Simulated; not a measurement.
Consider SiC in the wurtzite structure (space group P6_3mc, No. 186; a = 3.076 Å, c = 5.048 Å).

The change: Ge takes the place of C on all its sites, then cell and atoms are relaxed.

Levels (PAW, earlier PAW set): PBEsol (420 eV, no SOC); PBEsol+SOC (420 eV, noncollinear with spin-orbit coupling).

The geometry is relaxed with PBEsol.

| Quantity | Value |
|---|---|
| PBEsol lowest conduction level above the VBM at special points | M 0.35 eV; Γ 0.40 eV; L 0.61 eV; K 0.96 eV |
| PBEsol pressure | 0.0 kbar |

Problem. Predict the lowest conduction level above the VBM at special points and the hole mass from PBEsol+SOC.

Solution. The lowest conduction level above the VBM at special points becomes M 0.29 eV; Γ 0.34 eV; L 0.55 eV; K 0.90 eV (PBEsol: M 0.35 eV; Γ 0.40 eV; L 0.61 eV; K 0.96 eV); the hole mass (principal values) is 0.12, 0.12, 0.50 mₑ (at Γ).

Single points use the geometry relaxed with PBEsol. Differences between runs with and without spin-orbit coupling are approximate. The levels and masses belong to the bands next to the band gap. Effective masses come from finite differences of ±0.01 Å⁻¹. No phonon test of stability was made. For SiGe in this form, whether it has been made was not checked.
